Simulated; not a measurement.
Starting geometry of a relaxation of a model of amorphous alumina (Al₂₈O₄₂), as a machine-learned potential (CHGNet) left it. It is a model cell: composition and starting density were chosen by hand, and all elements were melted together.

```yaml
crystal:
  lattice:
    - [9.08889, 0.00000, 0.00000]
    - [0.00000, 9.08889, 0.00000]
    - [0.00000, 0.00000, 9.08889]
  atoms:
    - { symbol: Al, position: [0.41154, 0.77592, 0.68027] }
    - { symbol: Al, position: [0.06023, 0.57954, 0.21894] }
    - { symbol: Al, position: [0.05297, 0.85272, 0.08508] }
    - { symbol: Al, position: [0.73080, 0.94494, 0.14129] }
    - { symbol: Al, position: [0.60511, 0.53239, 0.52819] }
    - { symbol: Al, position: [0.91004, 0.64780, 0.52775] }
    - { symbol: Al, position: [0.96807, 0.10680, 0.37816] }
    - { symbol: Al, position: [0.39314, 0.47805, 0.24938] }
    - { symbol: Al, position: [0.38305, 0.41310, 0.76294] }
    - { symbol: Al, position: [0.22271, 0.05697, 0.85964] }
    - { symbol: Al, position: [0.66792, 0.37050, 0.83268] }
    - { symbol: Al, position: [0.23405, 0.25270, 0.47301] }
    - { symbol: Al, position: [0.57463, 0.63566, 0.97643] }
    - { symbol: Al, position: [0.89125, 0.14907, 0.89954] }
    - { symbol: Al, position: [0.92529, 0.36333, 0.62120] }
    - { symbol: Al, position: [0.59948, 0.97763, 0.85482] }
    - { symbol: Al, position: [0.72793, 0.63053, 0.25774] }
    - { symbol: Al, position: [0.21130, 0.57189, 0.55417] }
    - { symbol: Al, position: [0.22288, 0.85977, 0.37787] }
    - { symbol: Al, position: [0.83531, 0.32071, 0.15441] }
    - { symbol: Al, position: [0.16494, 0.26845, 0.12132] }
    - { symbol: Al, position: [0.68831, 0.89759, 0.49437] }
    - { symbol: Al, position: [0.49047, 0.23229, 0.01756] }
    - { symbol: Al, position: [0.92576, 0.62996, 0.83506] }
    - { symbol: Al, position: [0.44261, 0.11669, 0.65413] }
    - { symbol: Al, position: [0.38536, 0.84955, 0.08544] }
    - { symbol: Al, position: [0.47259, 0.08978, 0.29354] }
    - { symbol: Al, position: [0.98762, 0.95309, 0.63563] }
    - { symbol: O, position: [0.31814, 0.59086, 0.72492] }
    - { symbol: O, position: [0.73928, 0.56147, 0.86975] }
    - { symbol: O, position: [0.69179, 0.74775, 0.10828] }
    - { symbol: O, position: [0.31255, 0.43889, 0.44062] }
    - { symbol: O, position: [0.84435, 0.01553, 0.52535] }
    - { symbol: O, position: [0.28344, 0.20444, 0.97857] }
    - { symbol: O, position: [0.04175, 0.25014, 0.52593] }
    - { symbol: O, position: [0.55382, 0.40319, 0.66185] }
    - { symbol: O, position: [0.92613, 0.96703, 0.18099] }
    - { symbol: O, position: [0.29315, 0.74737, 0.51439] }
    - { symbol: O, position: [0.10111, 0.96836, 0.47686] }
    - { symbol: O, position: [0.69825, 0.28324, 0.02066] }
    - { symbol: O, position: [0.35447, 0.93601, 0.26104] }
    - { symbol: O, position: [0.40482, 0.14353, 0.46624] }
    - { symbol: O, position: [0.87253, 0.50940, 0.20081] }
    - { symbol: O, position: [0.42288, 0.65313, 0.11808] }
    - { symbol: O, position: [0.21760, 0.91210, 0.99557] }
    - { symbol: O, position: [0.53595, 0.17392, 0.82807] }
    - { symbol: O, position: [0.79672, 0.48887, 0.54115] }
    - { symbol: O, position: [0.77698, 0.99209, 0.93780] }
    - { symbol: O, position: [0.32631, 0.96455, 0.72330] }
    - { symbol: O, position: [0.59305, 0.98129, 0.65199] }
    - { symbol: O, position: [0.92642, 0.77018, 0.68580] }
    - { symbol: O, position: [0.57733, 0.52595, 0.33170] }
    - { symbol: O, position: [0.82798, 0.27441, 0.76274] }
    - { symbol: O, position: [0.13580, 0.75931, 0.23469] }
    - { symbol: O, position: [0.98622, 0.25831, 0.03561] }
    - { symbol: O, position: [0.57837, 0.72048, 0.57702] }
    - { symbol: O, position: [0.29021, 0.25696, 0.68738] }
    - { symbol: O, position: [0.79832, 0.74569, 0.39919] }
    - { symbol: O, position: [0.15229, 0.18056, 0.29198] }
    - { symbol: O, position: [0.63451, 0.97888, 0.31801] }
    - { symbol: O, position: [0.20289, 0.45622, 0.16406] }
    - { symbol: O, position: [0.52423, 0.01246, 0.05715] }
    - { symbol: O, position: [0.03578, 0.05341, 0.79866] }
    - { symbol: O, position: [0.02860, 0.51460, 0.70222] }
    - { symbol: O, position: [0.50392, 0.79287, 0.87359] }
    - { symbol: O, position: [0.44812, 0.27450, 0.20634] }
    - { symbol: O, position: [0.00557, 0.68414, 0.00080] }
    - { symbol: O, position: [0.05909, 0.57971, 0.42554] }
    - { symbol: O, position: [0.48795, 0.43749, 0.93236] }
    - { symbol: O, position: [0.82819, 0.22085, 0.30941] }
```

Computed with PBE, scalar-relativistic without spin-orbit coupling (plane waves to 420 eV, PAW). Sampling: the zone centre alone; Fermi-Dirac width 0.02 eV; no spin polarisation. The cell may change its shape at fixed volume.

Cut-offs for bonds: Al-Al 2.66 Å, Al-O 2.46 Å, O-O 1.58 Å. Two cations that share two anions don't count as bonded, nor two that share one unless they lie closer than Al-Al 2.59 Å.

Question: What does the relaxation do?

Answer: The energy falls by 10 meV/atom in 9 steps, and the largest force component goes from 0.37 to 0.009 eV/Å. The calculation finished and met its thresholds. Stress components of up to 1.2 GPa stay. Mean coordination at one set of cut-offs (metal atoms count anions alone where O, N, F or Cl are present): Al 4.71 to 4.71, O 3.14 to 3.14.

Question: Which 12 atoms move most, and how (Å, apart from the cell's own change and a common shift)?

Answer: 
| atom | dx | dy | dz |
|---|---|---|---|
| O67 | -0.07 | 0.10 | -0.13 |
| Al2 | 0.05 | -0.07 | 0.14 |
| O40 | -0.05 | 0.13 | 0.05 |
| Al24 | -0.04 | 0.05 | -0.07 |
| Al18 | -0.05 | -0.02 | 0.08 |
| O48 | -0.05 | 0.08 | 0.02 |
| O49 | 0.06 | -0.03 | 0.06 |
| Al28 | -0.02 | 0.07 | -0.04 |
| Al5 | 0.03 | -0.07 | -0.03 |
| O30 | -0.03 | 0.02 | -0.08 |
| O36 | -0.01 | -0.08 | -0.02 |
| Al12 | -0.01 | -0.08 | -0.01 |
